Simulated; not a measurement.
Output of an unnamed-code run (abridged):

```
WARN the atoms were moved onto the symmetric positions of the space group found under crystal.symmetry.tolerance 1.0e-5 (fractional …
WARN dft: RAYON_NUM_THREADS=1 ignored (pool sized by the plan → 1); use --threads N
Pseudopotentials: kind: paw
Pseudopotential: Pt, paw, valence charge 18
Pseudopotential: Te, paw, valence charge 16
Crystal: 3 atoms, lattice volume = 240.832 Å³
Basis set: ecut = 420 eV, 4725 PW (Γ), exchange–correlation on 54×54×240 points (8 copies of the dense FFT grid, shifted against one another)
Bands: 30, of which v1, the nominal top of the filled ones, is band 25 counted from 1 (24 counted from 0)
Symmetry: 12 space group operations
Space group: P-3m1 (ITA 164), of the structure as read, at distance tolerance 6.2e-5 Å
k-points: 10 of 64
Initial density: superposition of atomic densities (neutral atoms: chi_scale 0, normalization atom), corrected by the library's trained network
Initial wavefunctions: pseudopotential atomic-orbital guess
Eigensolver: davidson
Functional: x = pbe(κ = 0.804, μ = 0.2195149727645171), c = pbe(β = 0.06672455060314922)
SCF iter   1: F=—  HF=-26483.542871 eV  |F-HF|=—  |Δ(HF+E_count)|=         —  Δρ=2.62e-3  dr2=1.74e-2  ethr=1.77e-3  ⟨swp⟩=8.3  Hψ=1433  notcnv=0
all-band conjugate gradients solve this SCF's bands
preconditioner: auto → LDOS
SCF iter   2: F=—  HF=-26483.543311 eV  |F-HF|=—  |Δ(HF+E_count)|=   4.40e-4  Δρ=1.59e-3  dr2=1.55e-2  ethr=3.49e-5  ⟨swp⟩=2.1  Hψ=554  notcnv=0
SCF iter   3: F=—  HF=-26483.541660 eV  |F-HF|=—  |Δ(HF+E_count)|=   1.65e-3  Δρ=3.12e-4  dr2=3.03e-4  ethr=3.10e-5  ⟨swp⟩=2.0  Hψ=387  notcnv=0
SCF iter   4: F=—  HF=-26483.541651 eV  |F-HF|=—  |Δ(HF+E_count)|=   9.44e-6  Δρ=5.05e-5  dr2=5.46e-6  ethr=6.07e-7  ⟨swp⟩=2.9  Hψ=619  notcnv=0
SCF iter   5: F=—  HF=-26483.541702 eV  |F-HF|=—  |Δ(HF+E_count)|=   5.12e-5  Δρ=1.58e-5  dr2=8.62e-7  ethr=1.09e-8  ⟨swp⟩=2.1  Hψ=519  notcnv=0
SCF iter   6: F=—  HF=-26483.541702 eV  |F-HF|=—  |Δ(HF+E_count)|=   2.99e-7  Δρ=7.53e-6  dr2=2.11e-7  ethr=1.72e-9  ⟨swp⟩=2.0  Hψ=520  notcnv=0
SCF iter   7: F=-26483.541702 eV  HF=-26483.541702 eV  |F-HF|=1.01e-8  |Δ(HF+E_count)|=   8.39e-9  Δρ=1.67e-6  dr2=7.48e-9  ethr=2.00e-10  ⟨swp⟩=7.9  Hψ=1300  notcnv=0
SCF 1 converged in 7 iterations: F = -26483.541702 eV  dr2 = 7.48e-9
SCF converged after 7 iterations
Free energy (F): -26483.541702 eV
Harris-Foulkes:  -26483.541702 eV  (|F-HF|=1.01e-8)
Internal energy: -26483.504607 eV  (E = F + TS)
E sigma→0 (E₀):  -26483.523154 eV
Entropy (-TS):   -0.037095 eV (-12.365 meV/atom)
Fermi energy:    0.989461 eV
--- Per-component energies (eV) ---
  E_band       = -1304.810807
  E_kinetic    = 991.888644
  E_local      = -28806.139274  (includes V_loc(G=0)·N_el)
  E_nonlocal   = -421.369533
  E_hartree    = 14242.986697
  E_xc         = -506.871081
  E_vxc        = -506.302244  (∫ρ·V_xc dr)
  E_paw        = -18778.749053  (= ΣΔE_a)
  E_vpaw       = -1048.856876  (= ΣTr[D̂ρ^β])
  E_aug_tail   = -0.000187  (compensation charges beyond the density's cutoff)
  E_ewald      = 6794.749180
  E_smearing   = -0.037095  (= −TS)
  E_closure    = -0.000000  (closes the sum)
  Σ components = -26483.541702   (vs F -26483.541702, Δ=0.00e0)
--- Forces (eV/Å), atoms counted from 1 ---
  atom   1  Pt     0.00000000    -0.00000000     0.00000000
  atom   2  Te    -0.00000000    -0.00000000    -1.81728692
  atom   3  Te     0.00000000     0.00000000     1.81728692
  max |Σ_I F_I| component: 2.22e-16 eV/Å
--- Stress (GPa, compression-positive) ---
       -2.494099      -0.000000      -0.000000
       -0.000000      -2.494099       0.000000
       -0.000000       0.000000      -3.945300
  P = ⅓ Tr σ = -2.9778 GPa (-29.778 kbar)
  The stress holds the Pulay correction. Without it, at fixed plane waves, as pw.x and ABINIT print it: P = -2.9897 GPa
--- Band table (eV; the first three rows and the last of 10) ---
  k-point 0: bands = ["-97.6187", "-51.8797", "-51.7795", "-51.7795", "-36.0903", "-36.0903", "-36.0897", "-36.0897", "-36.0668", "-36.0668", "-36.0643", "-36.0643", "-36.0595", "-36.0587", "-11.2486", "-10.1734", "-3.9567", "-3.2360", "-3.2360", [...]
  k-point 1: bands = ["-97.6187", "-51.8797", "-51.7800", "-51.7797", "-36.0902", "-36.0898", "-36.0898", "-36.0892", "-36.0668", "-36.0667", "-36.0647", "-36.0644", "-36.0592", "-36.0584", "-11.1063", "-10.1231", "-3.8053", "-3.3369", "-3.1913", [...]
  k-point 2: bands = ["-97.6187", "-51.8796", "-51.7811", "-51.7800", "-36.0900", "-36.0899", "-36.0884", "-36.0880", "-36.0666", "-36.0666", "-36.0656", "-36.0647", "-36.0583", "-36.0578", "-10.7191", "-9.9995", "-3.5795", "-3.3681", "-3.1277", [...]
  k-point 9: bands = ["-97.6187", "-51.8794", "-51.7821", "-51.7813", "-36.0888", "-36.0882", "-36.0873", "-36.0871", "-36.0678", "-36.0663", "-36.0662", "-36.0647", "-36.0569", "-36.0568", "-9.8186", "-9.8052", "-4.1919", "-3.4542", "-3.1557", [...]
```

The structure:

```
CELL_PARAMETERS angstrom
      4.01356     0.00000     0.00000
     -2.00678     3.47585     0.00000
      0.00000     0.00000    17.26327
ATOMIC_POSITIONS crystal
  Pt 0.00000 0.00000 0.50000
  Te 0.33333 0.66667 0.59452
  Te 0.66667 0.33333 0.40548
```

Q: Reconstruct the input of this run.

A: Other spellings and defaults could give the same log, and not every line can be read from it. The input that was run (DFT, PBE, plane waves, default PAW files):

Unnamed-code input:
```yaml
# Te2Pt
crystal:
  lattice:
    - [4.013565, 0.000000, 0.000000]
    - [-2.006783, 3.475850, 0.000000]
    - [0.000000, 0.000000, 17.263273]
  atoms:
    - { symbol: Pt, position: [0.000000, 0.000000, 0.500000] }
    - { symbol: Te, position: [0.333333, 0.666667, 0.594515] }
    - { symbol: Te, position: [0.666667, 0.333333, 0.405485] }
basis:
  ecutwfc: 420.0
kpoints:
  mp_grid: { grid: [8, 8, 1] }
hamiltonian:
  xc: pbe
  pseudopotentials: { kind: paw }
scf:
  occupations: { method: fermi_dirac, width: 0.1 }
output:
  forces: true
  eigenvalues: true
  stress: true
```

The starting cell was generated: these elements placed on a structure prototype, without a prior relaxation; it need not be a known phase or ordering of this composition. Spin-orbit coupling is off. Spin polarisation is off. Forces in this geometry exceed 1 eV/Å.

The unnamed code is a first-principles code.
